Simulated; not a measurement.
## Smallest direct gap on the k points sampled of LaBr3 (P6₃/m, No. 176) at several levels of theory

No measured gap is used here.

| level (code) | value (eV) | cell (Å³/atom) |
|---|---|---|
| LDA+SOC | 2.76 | 30.98 |
| BLYP | 3.05 | 30.98 |
| PBEsol-D3(BJ) | 3.17 | 28.73 |
| r²SCAN+SOC | 3.41 | 30.98 |
| r²SCAN+rVV10 | ? | 30.96 |
| B3LYP (VWN-RPA form) | 5.05 | 30.98 |
| Hartree–Fock | ? | 30.98 |

Q: Some entries are withheld; supply them.

A: 
- r²SCAN+rVV10, value (eV): 3.61
- Hartree–Fock, value (eV): 11.24

At these levels the smallest gap is indirect and lower: LDA+SOC 2.74 eV, BLYP 3.00 eV, r²SCAN+SOC 3.39 eV. Computed values are for a static lattice. Levels without +SOC have no spin–orbit coupling; where heavier elements are present it shifts gaps, mostly down, and can invert bands.  Values are at the measured cell; PBEsol-D3(BJ) at the level's own equilibrium cell; r²SCAN+rVV10 at the level's own relaxed cell. Cutoffs and k meshes differ between the levels. The program's density-functional and Hartree–Fock values are scalar-relativistic unless marked +SOC, with PAW data made under PBE.
